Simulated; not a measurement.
A computed series for CaS: response to strain

Take CaS in the rock salt structure (space group Fm-3m, No. 225) as the base.

```
CaS
1.0
    0.00000     2.85601     2.85601
    2.85601     0.00000     2.85601
    2.85601     2.85601     0.00000
Ca S
1 1
Direct
  0.00000   0.00000   0.00000
  0.50000   0.50000   0.50000
```

Cartesian axes are those of the cell as printed.

Strains are applied to the cell and any free atomic positions relax; under biaxial strain the out-of-plane vector relaxes too.

Calculations: plane-wave PAW DFT at the PBE level (unnamed code 420 eV), scalar-relativistic without spin-orbit coupling.

| biaxial strain, plane normal [111], relaxed out of plane (%) | out-of-plane strain (%) |
|---|---|
| -2.5 | 1.69 |
| -2.08 | ? |
| -1.67 | 1.13 |
| -1.25 | 0.84 |
| -0.83 | 0.56 |
| -0.42 | 0.28 |
| 0 | 0.00 |

Task: Fit ε⊥ = −νε + γε² (strains in %) to the rows shown and predict the withheld row.

Result: Least squares on the printed values gives ν = 0.67 (the biaxial Poisson response) and γ = 0.002 (largest residual 0.00 %); this predicts 1.41 %, and the run gives 1.40 %, in agreement.

No phonon test of stability was made.
